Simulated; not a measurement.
**Short convergence ladders for BeO (P6_3mc, 4 atoms in the cell)**

```yaml
crystal:
  lattice:
    - [1.34595, -2.33125, 0.00000]
    - [1.34595, 2.33125, 0.00000]
    - [0.00000, 0.00000, 4.36686]
  atoms:
    - { symbol: Be, position: [0.66667, 0.33333, 0.50000] }
    - { symbol: Be, position: [0.33333, 0.66667, 0.00000] }
    - { symbol: O, position: [0.66667, 0.33333, 0.87800] }
    - { symbol: O, position: [0.33333, 0.66667, 0.37800] }
```

Base method: PBE (plane waves, PAW).

Base settings: basis.ecutwfc = 420 eV; kpoints.mp_grid.grid = 10 10 6; hamiltonian.xc = pbe; hamiltonian.pseudopotentials = {kind: paw} (the program's default PAW files); scf.occupations.method = fermi_dirac; scf.occupations.width = 0.05 eV.

The count of work is k-points × plane waves × bands × iterations; it is no time. 

**The force threshold of a relaxation**

On BeO (P3m1, 4 atoms in the cell): one atom moved by 0.15 angstrom.

In this ladder: relax = atoms.

The mesh stays at the base's, so the ladder's end is converged at best in this setting alone.

Only quantities that move along the ladder and can be compared are tabulated.

```csv
relax.f_tol,free energy less the last step's (meV/atom),largest force left (eV/Å),relaxation steps
0.2 eV/Å,0.75,0.1823,4
0.1 eV/Å,0.00,0.0048,4
0.05 eV/Å,0.00,0.0051,4
0.03 eV/Å,0.00,0.0054,5
0.02 eV/Å,0.00,0.0055,5
0.01 eV/Å,0.00,0.0056,5
0.005 eV/Å,0.00,0.0001,6
0.002 eV/Å,0.00,0.0001,6
0.001 eV/Å,0.00,0.0001,7
```

Coarsest relax.f_tol that holds the free energy within 0.5 meV/atom of the last step, with all finer ones: 0.1 eV/Å; the step before is off by 0.75 meV/atom.

Coarsest relax.f_tol that holds the largest force left within 0.02 eV/Å of the last step, with all finer ones: 0.1 eV/Å; the step before is off by 0.18 eV/Å.

**The size of the supercell around a displaced atom**

On BeO (P6_3mc, 8 atoms in the cell), and larger cells.

Steps: 2 x 1 x 1 supercell, one O atom moved by 0.02 angstrom along z; 2 x 2 x 1 supercell, one O atom moved by 0.02 angstrom along z; and so on, with the mesh thinned in proportion.

Only quantities that move along the ladder and can be compared are tabulated.

```tsv
atoms	largest change of a force by the displacement (eV/Å)	count of work / last
8	0.3879	0.066
16	0.3829	0.065
32	0.4000	0.13
72	0.3963	0.50
108	0.3991	1.0
```

Smallest size that holds the largest change of a force by the displacement within 0.005 eV/Å: not settled: the last two steps still differ by 0.0028 eV/Å, over half the tolerance, so the ladder does not show it.

On the base run: the starting cell has typed, rounded lattice constants, without a prior relaxation at this level. Its lattice was rescaled by up to half a per cent. In the base run, with a pressure of about 5 GPa the cell is away from its equilibrium volume at this level.

Keys are those of the program.
